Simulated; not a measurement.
BiTeBr (P3m1, No. 156, 3 atoms in the cell; start mp-33723), treated with PBEsol (plane waves, PAW).

Numerical settings: plane-wave cutoff 520 eV, 12×12×6 k mesh (along the axes of the cell as run), Fermi–Dirac smearing 0.01 eV, scalar-relativistic PAW data made under PBE.

Cell (relaxed with PBE-D3(BJ)):

```cif
data_BiBrTe
_chemical_formula_sum 'Bi1 Te1 Br1'
_space_group_name_H-M_alt 'P3m1'
_space_group_IT_number 156
_space_group_name_Hall 'P 3 -2"'
_cell_length_a 4.27488
_cell_length_b 4.27488
_cell_length_c 6.48604
_cell_angle_alpha 90.000
_cell_angle_beta 90.000
_cell_angle_gamma 120.000
loop_
_atom_site_label
_atom_site_type_symbol
_atom_site_symmetry_multiplicity
_atom_site_Wyckoff_symbol
_atom_site_fract_x
_atom_site_fract_y
_atom_site_fract_z
_atom_site_occupancy
Bi1 Bi 1 a 0.00000 0.00000 0.00693 1
Te1 Te 1 b 0.33333 0.66667 0.27694 1
Br1 Br 1 c 0.66667 0.33333 0.71613 1
```

**Question.** What does this level give for the band gap, smallest direct gap on the k points sampled and Γ–Γ gap?

**Answer.** 
- band gap = 1.03 eV
- smallest direct gap on the k points sampled = 1.03 eV
- Γ–Γ gap = 2.33 eV

Note: cell and atoms aren't relaxed at this level (largest force component 0.15 eV/Å, pressure -0.5 GPa).

Spin–orbit coupling is not included; with these elements it can move the gap by several tenths of an eV or more.

The computed numbers hold no vibrational or temperature effects.

A start named mp-… is a Materials Project structure, which need not be a measured phase.
